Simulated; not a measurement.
## Band edges of rutile SnO2 (P4_2/mnm) under hydrostatic pressure

Cell and atoms are relaxed with PBEsol to each stress (compression positive); bands and masses by PBE, rigid bands (plane waves, PAW, scalar-relativistic).

Space group P4₂/mnm (No. 136); a = 4.769 Å, b = 4.769 Å, c = 3.212 Å, α = 90.00°, β = 90.00°, γ = 90.00°

| atom | site | symmetry | x | y | z |
|---|---|---|---|---|---|
| Sn | 2a | m.mm | 0.0000 | 0.0000 | 0.0000 |
| O | 4f | m.2m | 0.3063 | 0.3063 | 0.0000 |

```
stress (GPa)  ln(V/V₀) (%)  gap (eV)  mean mₑ*
------------  ------------  --------  --------
-6.00                 3.55     0.680     0.177
-4.00                 2.28     0.795     0.184
-2.00                 1.10     0.908     0.190
0                        0     1.017     0.196
2.00                 -1.04     1.123      0.20
4.00                 -2.03     1.225      0.21
8.00                 -3.86     1.425      0.22
12.00                -5.54     1.616      0.23
```

 Masses are conductivity masses at 300 K in electron masses, harmonic means over x, y and z.

Problem. Estimate the bulk modulus from the two loads next to zero.

Solution. B ≈ −Δp/Δln V = 4.00 GPa/2.14 % = 187 GPa (PBEsol), a mean over this interval.

Problem. How fast does the gap move on either side of zero load?

Solution. Under tension, (0.908 − 1.017) eV over -2.00 GPa = 54 meV/GPa, or about -9.9 eV per unit ln V; under compression, (1.123 − 1.017) eV over 2.00 GPa = 53 meV/GPa, or about -10 eV per unit ln V. The two slopes part by 1 meV/GPa; each band edge is resolved to about 0.002 eV, so these two steps alone don't tell them apart. Over the whole table, the gap rises more slowly as the pressure grows.

Masses are those of dilute carriers in rigid bands with one relaxation time, without polarons. Third decimals of gaps are kept for the arithmetic. Spin-orbit coupling is left out. Every relaxation keeps the rutile phase (space group P4_2/mnm under this load), so a transition, a distortion that breaks the symmetry or fracture can't show.
